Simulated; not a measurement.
## Sr2NiMoO6, pressure series

Consider Sr₂NiMoO₆ (space group Fm-3m, No. 225; ferromagnetic).

```cif
data_Mo4Ni4O24Sr8
_chemical_formula_sum 'Sr8 Ni4 Mo4 O24'
_space_group_name_H-M_alt 'Fm-3m'
_space_group_IT_number 225
_space_group_name_Hall '-F 4 2 3'
_cell_length_a 7.80548
_cell_length_b 7.80548
_cell_length_c 7.80548
_cell_angle_alpha 90.000
_cell_angle_beta 90.000
_cell_angle_gamma 90.000
loop_
_atom_site_label
_atom_site_type_symbol
_atom_site_symmetry_multiplicity
_atom_site_Wyckoff_symbol
_atom_site_fract_x
_atom_site_fract_y
_atom_site_fract_z
_atom_site_occupancy
Sr1 Sr 8 c 0.25000 0.25000 0.25000 1
Ni1 Ni 4 a 0.00000 0.00000 0.00000 1
Mo1 Mo 4 b 0.50000 0.50000 0.50000 1
O1 O 24 e 0.00000 0.00000 0.25549 1
```
(The calculation used a cell of 10 atoms; values per cell refer to that cell.)

Cell and atoms are relaxed at each pressure.

All numbers come from an electronic-structure code, PBEsol, PAW, cutoff 420 eV, spin-orbit coupling left out.

| change | band gap | shortest interatomic distance | smallest direct gap | density |
|---|---|---|---|---|
| base | 0.66 eV | 1.909 Å | 0.94 eV | 5.95 g/cm³ |
| pressure −2 GPa | 0.68 eV | 1.913 Å | 0.92 eV | 5.87 g/cm³ |
| pressure 4.2 GPa | 0.61 eV | 1.900 Å | 0.98 eV | 6.10 g/cm³ |
| pressure 9 GPa | 0.56 eV | 1.890 Å | 0.95 eV | 6.25 g/cm³ |
| pressure 18 GPa | 0.47 eV | 1.874 Å | 0.85 eV | 6.51 g/cm³ |
| pressure 30 GPa | 0.36 eV | 1.856 Å | 0.66 eV | 6.81 g/cm³ |

Load acts through the strain it causes; cell and atoms are relaxed under it. Stability against distortions was not tested. Competing high-pressure phases were not computed. No Hubbard U is applied and the magnetic state is the run's own (Sr2NiMoO6 ferromagnetic); small cells can't hold the antiferromagnetic order that many such compounds have, so gaps and moments can be off. Where the two band edges lie in opposite spin channels, the gap is a spin-flip gap.
